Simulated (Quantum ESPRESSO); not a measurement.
Several settings converged on Sn2Ir (I4mm, 3 atoms in the cell)

```
CELL_PARAMETERS angstrom
      0.00000     3.19308     3.19308
      3.19308     0.00000     3.19308
      3.19308     3.19308     0.00000
ATOMIC_POSITIONS crystal
  Sn 0.75000 0.75000 0.75000
  Sn 0.25000 0.25000 0.25000
  Ir 0.00783 0.00783 0.99217
```

Base method: LDA (PZ), GBRV 1.5 ultrasoft (LDA) pseudopotentials (plane waves; Quantum ESPRESSO).

Base settings: ecutwfc = 40 Ry; ecutrho = 320 Ry; occupations = smearing; smearing = gauss; degauss = 0.0073499 Ry; potentials = {Sn: sn_lda_v1.4.uspp.F.UPF, Ir: ir_lda_v1.2.uspp.F.UPF}; K_POINTS = automatic 3 3 3 0 0 0; conv_thr = 1e-10 Ry.

The count of work is k-points × plane waves × bands × iterations; it is no time. 

**The cutoff for other potential files**

Level: DFT, LDA (PW92), plane waves, PseudoDojo standard norm-conserving (LDA) pseudopotentials.

In this ladder: ecutrho = default; pseudopotentials = {Sn: Sn.upf, Ir: Ir.upf}.

The second cell is the first with its lattice scaled by 0.98.

The mesh stays at the base's, so the ladder's end is converged at best in this setting alone.

Only quantities that move along the ladder and can be compared are tabulated.

| ecutwfc | free energy less the last step's (meV/atom) | energy of the compressed cell less the first (meV/atom) | pressure (GPa) | largest difference of a force vector from the last step's (eV/Å) | count of work / last |
|---|---|---|---|---|---|
| 34 Ry | 17772.86 | -178.10 | -475.85 | 0.025 | 0.12 |
| 41 Ry | 5349.59 | -262.18 | -209.55 | 0.001 | 0.14 |
| 52 Ry | 452.46 | -14.88 | -34.49 | 0.000 | 0.20 |
| 64 Ry | 8.72 | -11.38 | -5.48 | 0.000 | 0.28 |
| 75 Ry | 0.62 | -11.82 | -4.37 | 0.000 | 0.36 |
| 90 Ry | 0.40 | -11.83 | -4.37 | 0.000 | 0.47 |
| 112 Ry | 0.22 | -11.83 | -4.37 | 0.000 | 0.64 |
| 150 Ry | 0.00 | -11.83 | -4.37 | 0.000 | 1.0 |

Coarsest ecutwfc that holds the energy of the compressed cell less the first within 2 meV/atom of the last step, with all finer ones: 64 Ry, at 0.28 of the last step's count of work; the step before is off by 3.1 meV/atom.

Coarsest ecutwfc that holds the forces within 0.005 eV/Å of the last step, with all finer ones: 41 Ry, at 0.14 of the last step's count of work; the step before is off by 0.025 eV/Å.

Coarsest ecutwfc that holds the free energy within 5 meV/atom of the last step, with all finer ones: 75 Ry, at 0.36 of the last step's count of work; the step before is off by 8.7 meV/atom.

The energy difference between the two cells stays within 1 meV/atom of the last step's from 64 Ry on, the total only from 75 Ry on: much of the error is common to both cells and cancels.

At the lowest cutoff the pressure lies 471 GPa under the last step's, the usual sign of Pulay stress in an incomplete plane-wave basis.

**The density cutoff**

The second cell is the first with its lattice scaled by 0.98.

The mesh stays at the base's, so the ladder's end is converged at best in this setting alone.

Only quantities that move along the ladder and can be compared are tabulated.

| ecutrho | free energy less the last step's (meV/atom) | energy of the compressed cell less the first (meV/atom) | pressure (GPa) | largest difference of a force vector from the last step's (eV/Å) |
|---|---|---|---|---|
| 80 Ry | -66.43 | 3.60 | -1.59 | 0.008 |
| 120 Ry | 0.21 | -12.49 | -4.77 | 0.000 |
| 160 Ry | 0.01 | -12.48 | -4.78 | 0.000 |
| 200 Ry | -0.04 | -12.37 | -4.77 | 0.000 |
| 240 Ry | 0.00 | -12.40 | -4.77 | 0.000 |
| 320 Ry | -0.04 | -12.40 | -4.77 | 0.000 |
| 400 Ry | -0.01 | -12.42 | -4.77 | 0.000 |
| 480 Ry | -0.01 | -12.40 | -4.77 | 0.000 |
| 640 Ry | 0.00 | -12.39 | -4.77 | 0.000 |

Coarsest ecutrho that holds the forces within 0.005 eV/Å of the last step, with all finer ones: 120 Ry; the step before is off by 0.008 eV/Å.

Coarsest ecutrho that holds the pressure within 0.2 GPa of the last step, with all finer ones: 120 Ry; the step before is off by 3.2 GPa.

Coarsest ecutrho that holds the energy of the compressed cell less the first within 1 meV/atom of the last step, with all finer ones: 120 Ry; the step before is off by 16 meV/atom.

**The relaxed cell against the cutoff**

On Sn2Ir (Fm-3m, 3 atoms in the cell): atoms on their sites.

In this ladder: calculation = vc-relax; tprnfor = default; tstress = default. Moved along: ecutrho.

The mesh stays at the base's, so the ladder's end is converged at best in this setting alone.

Only quantities that move along the ladder and can be compared are tabulated.

```csv
ecutwfc,relaxed volume (Å³/atom),relaxation steps
20 Ry,17.618,4
24 Ry,18.311,3
28 Ry,19.166,3
34 Ry,20.316,4
40 Ry,20.587,3
48 Ry,20.336,4
60 Ry,20.657,3
80 Ry,20.628,3
```

Coarsest ecutwfc that holds the relaxed volume within 0.103 Å³/atom of the last step, with all finer ones: 60 Ry; the step before is off by 0.29 Å³/atom.

At the lowest cutoff the cell relaxes to a volume 15 % smaller than at the highest.

On the base run: the starting cell comes from a database of computed structures (which also holds hypothetical and non-ambient phases and stackings), without a prior relaxation at this level. Its lattice was rescaled by up to half a per cent. One atom was moved a little off its site on purpose. Spin polarisation is off. Without a gap this mesh is coarse (it stands for a supercell whose shortest vector is 14 Å).
